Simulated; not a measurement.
W_Sn in rutile SnO2

Method: PBE, PAW (plane waves to 420 eV). Cell: 72 sites, 2×2×3; final energies on a 2×2×2 shifted mesh. Site at the start: the Sn site. Energies of charged states are corrected for periodic images (point charge plus alignment at distant sites). Dielectric constants: PBE linear response of the host. Host gap at this level: 0.68 eV. These values are not converged in cell size to better than tenths of an eV. PBE underestimates the host's gap, which shifts levels and can delocalise carriers. Spin–orbit coupling is left out, which matters for these heavy elements. Each state is the lowest found from its start.

Formation energies E_f are given with the Fermi level at the valence-band maximum. Chemical conditions: O-rich (Δμ(Sn) = -4.88 eV, Δμ(W) = -6.58 eV, bounded by SnWO4 (P2_13); only phases computed here count, gases as isolated molecules at 0 K); Sn-rich (Δμ(Sn) = -0.25 eV, Δμ(W) = -1.95 eV, bounded by litharge SnO, SnWO4 (P2_13); only phases computed here count, gases as isolated molecules at 0 K). Reference phases: Sn: beta tin, W: bcc W. WO3 isn't among the bounding phases. Under O-rich conditions SnWO4 would oxidise to SnO2 and WO3, so the true limit on W is lower there and the O-rich formation energy below is too low. That it equals the Sn-rich one comes from using SnWO4 as the bound in both.

```
charge         moment (μB)  largest move off a lattice site (Å)  image correction with alignment (eV)  E_f, O-rich (eV)  E_f, Sn-rich (eV)  above the lowest spin state (eV)
------  ------------------  -----------------------------------  ------------------------------------  ----------------  -----------------  --------------------------------
+2      not spin-polarised                                 0.17                                  0.60             -1.88              -1.88                              0.00
+1†                    1.0                                 0.12                                  0.18                 –                  –                              0.00
0*              fractional                                 0.12                                     –                 –                  –                              0.00
0*      not spin-polarised                                 0.15                                     –                 –                  –                              0.09
−1†                    1.0                                 0.13                                 -0.02                 –                  –                              0.00
−1†                    1.0                                 0.13                                 -0.02                 –                  –                              0.00
```

* At this level the carrier isn't localised at the defect: at charge 0 electrons occupy the conduction band. Such a state is shallow or no state of the defect, and this cell gives it no level.

† Not settled in this cell, so no level is given: charge +1: carriers not clearly localised, level within 0.1 eV of a band edge or past it; charge −1: level within 0.1 eV of a band edge or past it.

Starting moments that weren't kept: charge 0 began with 2 μB and ended with 0.5; charge −1 began with 3 μB and ended with 1.0.

Flagged in the runs: a doubtful potential alignment, a host whose relaxation on this sampling wasn't shown to rest.

All states together cost very roughly 2.6 core-hours.
